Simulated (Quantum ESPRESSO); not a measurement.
# Several settings converged on Sn (Imma, 2 atoms in the cell)

```yaml
crystal:
  lattice:
    - [2.92374, 2.92374, 1.59477]
    - [-2.92374, 2.92374, 1.59477]
    - [-2.92374, -2.92374, 1.59477]
  atoms:
    - { symbol: Sn, position: [0.76568, 0.50000, 0.26568] }
    - { symbol: Sn, position: [0.00000, 0.00000, 0.00000] }
```

Base method: PBE, SSSP 1.1.2 efficiency (PBE) pseudopotentials (plane waves; Quantum ESPRESSO).

Base settings: ecutwfc = 40 Ry; ecutrho = 320 Ry; occupations = smearing; smearing = gaussian; degauss = 0.0073499 Ry; potentials = {Sn: Sn_pbe_v1.uspp.F.UPF}; K_POINTS = automatic 5 5 5 0 0 0; conv_thr = 1e-10 Ry.

The count of work is k-points × plane waves × bands × iterations; it is no time. Core times come from one kind of shared machine, to one figure; runs under 30 s give none.

**The k-point mesh**

Only quantities that move along the ladder and can be compared are tabulated.

```tsv
K_POINTS	free energy less the last step's (meV/atom)	pressure (GPa)	largest difference of a force vector from the last step's (eV/Å)	count of work / last	core time / last (rough)
automatic 2 2 2 0 0 0	-289.60	4.39	0.055	0.0097	–
automatic 4 4 4 0 0 0	43.21	2.04	0.002	0.035	–
automatic 5 5 5 0 0 0	0.09	2.69	0.003	0.052	–
automatic 7 7 7 0 0 0	-15.40	2.07	0.023	0.13	0.3
automatic 9 9 9 0 0 0	3.16	2.26	0.003	0.24	0.4
automatic 11 11 11 0 0 0	-1.85	2.27	0.002	0.42	0.7
automatic 15 15 15 0 0 0	0.00	2.23	0.000	1.0	1
```

Coarsest K_POINTS that holds the forces within 0.01 eV/Å of the last step, with all finer ones: automatic 9 9 9 0 0 0, at 0.24 of the last step's count of work and about 0.4 of the last step's time; the step before is off by 0.023 eV/Å.

Coarsest K_POINTS that holds the free energy within 5 meV/atom of the last step, with all finer ones: automatic 9 9 9 0 0 0, at 0.24 of the last step's count of work and about 0.4 of the last step's time; the step before is off by 15 meV/atom.

Coarsest K_POINTS that holds the pressure within 0.5 GPa of the last step, with all finer ones: automatic 4 4 4 0 0 0, at 0.035 of the last step's count of work; the step before is off by 2.2 GPa.

**The k-point mesh at a smearing width of 0.05 eV**

In this ladder: degauss = 0.0036749 Ry.

The second cell is the first with its lattice scaled by 0.98.

Only quantities that move along the ladder and can be compared are tabulated.

| K_POINTS | free energy less the last step's (meV/atom) | energy of the compressed cell less the first (meV/atom) | pressure (GPa) | largest difference of a force vector from the last step's (eV/Å) | count of work / last | core time / last (rough) |
|---|---|---|---|---|---|---|
| automatic 4 4 4 0 0 0 | 45.03 | 39.83 | 2.03 | 0.010 | 0.029 | – |
| automatic 6 6 6 0 0 0 | 7.99 | 40.76 | 2.14 | 0.002 | 0.082 | – |
| automatic 9 9 9 0 0 0 | 4.86 | 41.76 | 2.26 | 0.003 | 0.18 | 0.5 |
| automatic 13 13 13 0 0 0 | -0.85 | 41.04 | 2.18 | 0.004 | 0.55 | 0.8 |
| automatic 16 16 16 0 0 0 | 0.00 | 41.21 | 2.21 | 0.000 | 1.0 | 1 |

Coarsest K_POINTS that holds the forces within 0.005 eV/Å: not settled: the last two steps still differ by 0.004 eV/Å, over half the tolerance, so the ladder does not show it.

Coarsest K_POINTS that holds the pressure within 0.1 GPa of the last step, with all finer ones: automatic 6 6 6 0 0 0, at 0.082 of the last step's count of work; the step before is off by 0.18 GPa.

Coarsest K_POINTS that holds the energy of the compressed cell less the first within 1 meV/atom of the last step, with all finer ones: automatic 6 6 6 0 0 0, at 0.082 of the last step's count of work; the step before is off by 1.4 meV/atom.

The energy difference between the two cells stays within 1 meV/atom of the last step's from automatic 6 6 6 0 0 0 on, the total only from automatic 13 13 13 0 0 0 on: much of the error is common to both cells and cancels.

**The number of bands**

The mesh stays at the base's, so the ladder's end is converged at best in this setting alone.

Only quantities that move along the ladder and can be compared are tabulated.

| nbnd | free energy less the last step's (meV/atom) | pressure (GPa) | largest difference of a force vector from the last step's (eV/Å) | count of work / last |
|---|---|---|---|---|
| 14 | 357.00 | 4.71 | 0.043 | 0.41 |
| 16 | 0.00 | 2.69 | 0.000 | 0.35 |
| 18 | 0.00 | 2.69 | 0.000 | 0.39 |
| 24 | 0.00 | 2.68 | 0.000 | 0.52 |
| 46 | 0.00 | 2.68 | 0.000 | 1.0 |

Coarsest nbnd that holds the free energy within 5 meV/atom of the last step, with all finer ones: 16, at 0.35 of the last step's count of work; the step before is off by 360 meV/atom.

Coarsest nbnd that holds the pressure within 0.1 GPa of the last step, with all finer ones: 16, at 0.35 of the last step's count of work; the step before is off by 2.0 GPa.

Coarsest nbnd that holds the forces within 0.005 eV/Å of the last step, with all finer ones: 16, at 0.35 of the last step's count of work; the step before is off by 0.043 eV/Å.

On the base run: the starting cell has typed, rounded lattice constants, without a prior relaxation at this level. Its lattice was rescaled by up to half a per cent. One atom was moved a little off its site on purpose. Without a gap this mesh is coarse (it stands for a supercell whose shortest vector is 16 Å).
